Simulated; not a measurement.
**Polytypes of BN**

Each stacking of close-packed layers was relaxed in full (another structure type may lie lower); h and c name layers with hexagonal and cubic neighbours, and n counts the layers along c. The k-point meshes leave errors of the order of half a meV per atom in these differences.

Methods: PBE (plane waves to 420 eV, PAW); HSE06 (plane waves to 420 eV, PAW). Geometries and values that name no level are of the first. Scalar-relativistic, without spin–orbit coupling; PBE gaps are too small against experiment. HSE06 ran on meshes of its own (6×6×6); its edges and gaps are taken over the mesh and over extra points off it, mostly where PBE has its edges.

```csv
"polytype (h, c layers)",hexagonality (%),space group,a (Å),c/(n a),"E − E(3C), PBE (meV/atom)",PBE gap (eV),HSE06 gap (eV)
3C (c),0,F-43m,2.563,0.8165,0.0,4.46,5.78
21R (hccchcc),29,R3m,2.560,0.8195,+4.0,–,–
6H (hcchcc),33,P6_3mc,2.560,0.8200,(withheld),5.19,–
15R (hcchc),40,R3m,2.559,0.8206,+5.6,–,–
4H (hchc),50,P6_3mc,2.559,0.8217,+7.1,5.50,–
21R (hchhchc),57,R3m,2.558,0.8224,+8.5,–,–
6H (hchhhc),67,P3m1,2.557,0.8234,+10.5,5.58,–
```

Problem. Some entries are withheld; supply them.

Solution. 
- 6H (hcchcc), E − E(3C), PBE (meV/atom): +4.7
